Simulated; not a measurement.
**BaTiO₃ (Amm2, No. 38; start COD 9014492; the formula has other measured phases): band gap by level of theory**

No measured value is used here.

```
level (code)     value (eV)  cell (Å³/atom)
---------------  ----------  --------------
LDA              …           12.27
PBEsol        2.15           12.69
r²SCAN        2.66           13.02
```

Question: Some entries are withheld; supply them.

Answer: 
- LDA, value (eV): 2.03

Computed values are for a static lattice. Levels without +SOC have no spin–orbit coupling; where heavier elements are present it shifts gaps, mostly down, and can invert bands.  LDA, PBEsol, r²SCAN: the relaxation could not lower the start's symmetry, so the cell can be a saddle point above a distorted one. Each level is taken at its own relaxed cell. Cutoffs differ between the levels. The program's density-functional and Hartree–Fock values are scalar-relativistic unless marked +SOC, with PAW data made under PBE.
